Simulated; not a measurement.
Mn3GaC in the anti-perovskite structure (space group Pm-3m, No. 221; ferromagnetic)

```xyz
5
Lattice="3.7598 0.0000 0.0000 0.0000 3.7598 0.0000 0.0000 0.0000 3.7598" Properties=species:S:1:pos:R:3 pbc="T T T"
Mn     0.0000     1.8799     1.8799
Mn     1.8799     0.0000     1.8799
Mn     1.8799     1.8799     0.0000
Ga     0.0000     0.0000     0.0000
C      1.8799     1.8799     1.8799
```

Method: PBEsol, PAW, 420 eV (spin-orbit coupling left out). k-mesh 12×12×12 (Γ-centred); smearing 0.05 eV (Fermi–Dirac).

Volume per atom: 10.63 Å³
Density: 7.70 g/cm³
Band gap: zero
Magnetic state: ferromagnetic
Total energy: -3119.404 eV/atom (σ→0; compares only within this code and set-up)

The magnetic state is the one reached from the starting moments; the real material's order can differ, and small cells can't hold many antiferromagnetic ones. Stability against distortions was not tested.
